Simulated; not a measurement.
## By hand: formation energy of the neutral V_Ge in Ge (diamond, Fd-3m)

Subject: the formation energy of the neutral V_Ge in Ge (diamond, Fd-3m). Reaction: 63 Ge (diamond) → cell A.

A: a supercell of 64 sites of Ge (diamond, Fd-3m) with one empty Ge site amid 4 Ge; spin state with PBE: run without spin.

Setting: static, neutral cells (PAW) whose structures rest at the PBE level. The program runs with its PAW set soft_1. Other levels take these structures. The lattices are those relaxed with PBE, so at other levels the solids can be strained, which adds to the spread. Larger cells are relaxed from a start prepared with the learned potential CHGNet till forces fall under 0.03 eV/Å, which some starts already meet. A dispersion term (D3(BJ), or D4 for r2SCAN) was computed beside these levels and is taken off wherever the name lacks it. Mesh and cell size may move defect energies by 0.1 eV or more. Cell A has symmetry P-43m within 0.02 Å and got no random move, so less symmetric positions, which may lie lower, weren't tried.

Total energies of the cells in eV, at zero smearing width. They compare only within one column; the weights balance every element.

```csv
cell,atoms,weight,PBE,r2SCAN+D4
A: Ge:V_Ge,63,+1,-270581.84045,-271086.26946
Ge (diamond),64,−63/64,-274879.01105,-275392.39673
```

PBE: (-270581.84045) − 63/64 × (-274879.01105) = 2.186 eV.

r2SCAN+D4: (-271086.26946) − 63/64 × (-275392.39673) = 3.121 eV.

What follows from the PBE value: With the reservoirs of the reaction as written, and without entropy terms or charged states, the share of sites that hold the defect in equilibrium is exp(−2.19 eV/k_BT) = 9.2×10^-12 at 1000 K.
